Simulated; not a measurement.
Take SiC in the zinc blende structure (space group F-43m, No. 216) as the base.

```yaml
crystal:
  lattice:
    - [0.00000, 2.17843, 2.17843]
    - [2.17843, 0.00000, 2.17843]
    - [2.17843, 2.17843, 0.00000]
  atoms:
    - { symbol: Si, position: [0.00000, 0.00000, 0.00000] }
    - { symbol: C, position: [0.25000, 0.25000, 0.25000] }
```

Cartesian axes are those of the cell as printed.

Computed with PBEsol, PAW, 420 eV (no spin-orbit coupling).

Strains are applied to the cell and any free atomic positions relax.

One change was made to it. Results:

| quantity | base | after |
|---|---|---|
| smallest direct gap | 4.45 eV | 4.41 eV |
| valley order (the lowest conduction-band minima on the path, energy above the VBM, named in the base's zone) | X along ⟨100⟩ 1.24 eV | X along [010] 1.16 eV; X along [001] 1.33 eV |
| energy relative to the base (free energy F) | 0 meV/atom | +5.0 meV/atom |

**Question.** Name the change that was made.
A. uniaxial strain ε_zz = +2.00 %
B. uniaxial strain ε_zz = +1.00 %
C. uniaxial strain ε_zz = +3.00 %
D. uniaxial strain ε_zz = +2.50 %

**Answer.** A, uniaxial strain ε_zz = +2.00 %. For comparison, the valley order in the other runs: uniaxial strain ε_zz = +3.00 % gives X along [010] 1.11 eV; X along [001] 1.38 eV; uniaxial strain ε_zz = +2.50 % gives X along [010] 1.14 eV; X along [001] 1.36 eV; uniaxial strain ε_zz = +1.00 % gives X along [010] 1.20 eV; X along [001] 1.29 eV.

No phonon test of stability was made.
